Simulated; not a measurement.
Consider SnO₂ (space group P4_2/nmc, No. 137; a = 3.593 Å, c = 5.532 Å; a hypothetical phase, not in the database extracts checked; a tetragonally distorted fluorite structure, as in tetragonal zirconia).

(Cell as relaxed with PBE.)

Levels (PAW): PBE (420 eV, no SOC); PBEsol (420 eV, no SOC).

Each level relaxes its own structure.

```tsv
base	PBE	PBEsol
volume per atom	11.90 Å³	11.40 Å³
lattice parameter a	3.593 Å	3.558 Å
band gap	0.79 eV	0.93 eV
```

It is then changed as follows: cell and atoms relaxed at a pressure of 0.3 GPa.

| quantity | PBE | PBEsol |
|---|---|---|
| band gap | 0.80 eV | (withheld) |
| smallest direct gap | 0.85 eV | (withheld) |
| shortest interatomic distance | 2.045 Å | (withheld) |
| electron mass | 0.16 mₑ along c, 0.13 mₑ across (at Γ) | (withheld) |
| shift of the gap caused by the change | +0.01 eV | (withheld) |

Question: Predict the PBEsol column.

Answer: 
- band gap, PBEsol: 0.94 eV
- smallest direct gap, PBEsol: 1.05 eV
- shortest interatomic distance, PBEsol: 2.032 Å
- electron mass, PBEsol: 0.17 mₑ along c, 0.14 mₑ across (at Γ)
- shift of the gap caused by the change, PBEsol: +0.01 eV

PBE's band gap lies 0.145 eV below PBEsol's; PBE's smallest direct gap lies 0.20 eV below PBEsol's; PBE's shortest interatomic distance lies 0.013 Å above PBEsol's (0.6 %); the two agree on the shift of the gap caused by the change. Neither level is exact; PBEsol is the comparison here, not a measurement.

Load acts through the strain it causes; cell and atoms are relaxed under it. Effective masses come from finite differences of ±0.01 Å⁻¹. Stability against distortions was not tested. No dispersion term is included.
